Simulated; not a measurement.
A bare Ti wire along [11-20], 9 atoms a period, off equilibrium:

```yaml
crystal:
  lattice:
    - [17.00000, 0.00000, 0.00000]
    - [0.00000, 16.00000, 0.00000]
    - [0.00000, 0.00000, 2.93000]
  atoms:
    - { symbol: Ti, position: [0.32586, 0.35469, 0.00000] }
    - { symbol: Ti, position: [0.32586, 0.64531, 0.00000] }
    - { symbol: Ti, position: [0.37562, 0.50000, 0.50000] }
    - { symbol: Ti, position: [0.47512, 0.35469, 0.50000] }
    - { symbol: Ti, position: [0.47512, 0.64531, 0.50000] }
    - { symbol: Ti, position: [0.52488, 0.50000, 0.00000] }
    - { symbol: Ti, position: [0.62438, 0.35469, 0.00000] }
    - { symbol: Ti, position: [0.62438, 0.64531, 0.00000] }
    - { symbol: Ti, position: [0.67414, 0.50000, 0.50000] }
```

Level of theory: PBE (plane waves to 420 eV, PAW). Mesh 1×1×22. No spin polarisation, so a magnetic state wasn't tested. One-dimensional cell, images about 11 Å apart. An idealised model, cut from the bulk lattice. Fermi–Dirac width 0.05 eV.

**Question.** What forces act on the atoms (eV/Å, in the order given)?

**Answer.** 
```json
[
 {"atom": "Ti1", "Fx": "0.797", "Fy": "0.572", "Fz": "0.000"},
 {"atom": "Ti2", "Fx": "0.797", "Fy": "-0.572", "Fz": "0.000"},
 {"atom": "Ti3", "Fx": "0.217", "Fy": "0.000", "Fz": "0.000"},
 {"atom": "Ti4", "Fx": "-0.110", "Fy": "0.329", "Fz": "0.000"},
 {"atom": "Ti5", "Fx": "-0.110", "Fy": "-0.329", "Fz": "0.000"},
 {"atom": "Ti6", "Fx": "0.020", "Fy": "0.000", "Fz": "0.000"},
 {"atom": "Ti7", "Fx": "-0.509", "Fy": "0.779", "Fz": "0.000"},
 {"atom": "Ti8", "Fx": "-0.509", "Fy": "-0.779", "Fz": "0.000"},
 {"atom": "Ti9", "Fx": "-0.595", "Fy": "0.000", "Fz": "0.000"}
]
```
